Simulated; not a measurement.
Consider CaO in the rock salt structure (space group Fm-3m, No. 225; a = 4.767 Å). Axes: x, y, z lie along the cube axes.

Calculations: DFT with PBEsol, PAW potentials and a 420 eV plane-wave cutoff, spin-orbit coupling left out.

Before the change:

```
Item                                Result
---------------------  -------------------
Valence-band top at Γ  0.00, 0.00, 0.00 eV
```

The change: tensile biaxial strain of 2.08 % in the plane normal to [111], as in epitaxy on a mismatched substrate; the out-of-plane cell vector and the atoms relax.

Task: Predict the new hole mass.

Result: The hole mass amounts to 0.48 mₑ out of plane, 1.3 mₑ in plane (at Γ).

Task: Predict the new out-of-plane strain.

Result: The out-of-plane strain is -1.22 %.

Task: Estimate the effect on the energy relative to the base.

Result: The energy rises by 8.6 meV/atom.

Task: What does the calculation give for the valence-band top at Γ after the change?

Result: The valence-band top at Γ (three highest levels, from the VBM) goes from 0.00, 0.00, 0.00 eV to 0.00, -0.11, -0.11 eV.

The levels and masses belong to the bands next to the band gap. Masses are band curvatures over ±0.01 Å⁻¹ around the edge. No phonon test of stability was made.
